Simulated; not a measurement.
**OH on the 1x1 (001) surface of C54 TiSi2 (cut with top plane 2 Si + Ti), one in a 1x1 cell, started at the site 'hollow Si-Si-Ti'**

Host crystal: C54 TiSi2, a metal or without a clear band gap (PBE).

Level of theory: PBE (plane waves to 420 eV, PAW).

Model: 14-atom slab, 6.4 Å thick at the start under the adsorbate (thin: gaps and levels are the slab's own), 8x8x1 mesh, Fermi-Dirac 0.1 eV, dipole correction, 6 atoms held, the rest relaxed; no symmetry held; no spin, no spin-orbit, no U, no dispersion correction. At the end it is bonded to Ti. In PBE it is, or lies within 0.03 eV of, the lowest of the starts that converged.

```yaml
adsorption energy against H2O(g) − ½ H2(g): -1.17 eV
work_function_of_the_top_face: 3.82 eV
change_of_the_work_function: 0.11 eV
change_of_the_step_from_the_bottom_to_the_top_vacuum_level_against_the_clean_slab: 0.13 eV
energy_released_by_relaxation: 0.80 eV
height of the binding atom over the mean of the host atoms within 0.3 Å of the top one: 2.026 Å
nearest_host_atoms_of_the_binding_atom: Ti at 1.84 Å, Si at 3.37 Å, Si at 3.41 Å
largest_move_of_a_host_atom: 0.25 Å
caution: the clean host was not checked against rearrangement in a larger or rattled cell
note: in the relaxation the adsorbate left its starting site by 1.7 Å
cost: around 17 core-minutes (rough)
```

A negative adsorption energy means that the adsorbate is more stable on the surface than in its reference.
